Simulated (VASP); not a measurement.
AuZn: energy against strain

AuZn (CsCl type, Pm-3m, 15.289 Å³/atom and stress up to 0.30 GPa in the relaxed cell, cube axes along x, y and z) under a strain ε along a cube axis (axis z), the other axes held. PBEsol in VASP (plane waves, PAW), 480 eV, 14×14×14 Γ-centred mesh, Methfessel-Paxton smearing 0.10 eV; ions are relaxed, or left where forces stay under 0.02 eV/Å, within the symmetry of each cell.

Here s stands for strain and y for E less E0.

| strain (%) | E less E0 (meV/atom) |
|---|---|
| -3.00 | ? |
| -1.50 | 1.58 |
| -1.00 | 0.81 |
| -0.50 | 0.30 |
| 0.00 | 0.00 |
| 0.50 | -0.08 |
| 1.00 | 0.09 |
| 1.50 | 0.55 |

Fit y of the 7 rows that show it with a parabola. Least squares gives y = -0.011 - 0.3507·s + 0.4757·s². Residuals (row less fit): -0.005, -0.005, 0.017, 0.011, -0.013, -0.024, 0.017; standard error 0.019 (degrees of freedom: 4). Twice the quadratic coefficient over the volume, 2 × 0.4757 meV × 10⁴ × 0.1602 / 15.289 Å³, is the elastic constant C11 = about 100 GPa.

### Question
Predict the withheld y at s = -3.00 from the fit, and compare with the calculation.

### Answer
y = -0.011 - 0.3507 × (-3.0) + 0.4757 × (-3.0)² = 5.322 meV/atom. The calculation gives 6.44 meV/atom, 1.118 meV/atom above the prediction (17.1 % of the range of y in the table). The row lies outside the fitted rows, so this is an extrapolation. From the scatter of the fitted rows alone, a prediction at this place has a standard error of 0.073 meV/atom, so the miss is 15.3 times that.

A polynomial of degree 3 through the 12 other runs of the series gives 5.82 there. In a metal these values are sensitive to mesh and smearing; energies are taken to zero smearing, stresses follow the free energy. Spin-orbit coupling is left out, which can shift these values for the heavy elements here. For AuZn: the electron count is odd and the run is not spin-polarised, which forces a metal. Rows are the converged runs of the series near zero and its far end, less any whose ions stayed unrelaxed beside relaxed ones; series whose fitted rows scatter by over a few per cent of the range, as at a crossing or softening among them, aren't shown in this form. Most that stay on the fit to the last digits aren't either.
